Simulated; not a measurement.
A stack in vacuum: 3 layers of Bi2Te3, started at antiparallel, shifted by (2/3,1/3) (facing atoms over hollows or bridges).

The numbers are results of PBE+D3(BJ) (plane waves to 420 eV, PAW), not measurements. Spin–orbit coupling is left out; with elements this heavy it can move edges by tenths of an eV. Its k-point mesh 9×9×1, Fermi–Dirac width 0.01 eV. A dipole correction is on.

Problem. Predict its spacing and gap.

Solution. The gap between facing atomic planes is 2.80, 2.80 Å and the step of the vacuum level across the stack (top less bottom) is +0.13 eV. The PBE gap over the mesh and listed points off it comes out as 0.57 eV, direct. The valence and conduction edges under the vacuum level of the lower face is 4.87 and 4.30 eV.
